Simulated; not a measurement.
## Ti, response to strain

Consider Ti in the hcp (Mg type) structure (space group P6_3/mmc, No. 194; a = 2.9364 Å, c = 4.6402 Å; relaxed with 0.1 eV smearing).

Strains are applied to the cell and any free atomic positions relax.

All numbers come from plane-wave PAW DFT at the r2SCAN level (unnamed code 500 eV), spin-orbit coupling left out.

Candidates:
(a) isotropic strain −2.50 %
(b) isotropic strain −1.50 %
(c) isotropic strain −2.00 %
(d) isotropic strain −1.00 %
(e) isotropic strain −3.00 %

Notes on the quantities. energy relative to the base: free energy F.

Problem. Estimate the energy of each relative to the unstrained base, in meV/atom, and list them lowest first.

Solution. (d) isotropic strain −1.00 % (+5.8 meV/atom), (b) isotropic strain −1.50 % (+13 meV/atom), (c) isotropic strain −2.00 % (+24 meV/atom), (a) isotropic strain −2.50 % (+38 meV/atom), (e) isotropic strain −3.00 % (+55 meV/atom)

Stability against distortions was not tested. All final runs are without spin polarisation.
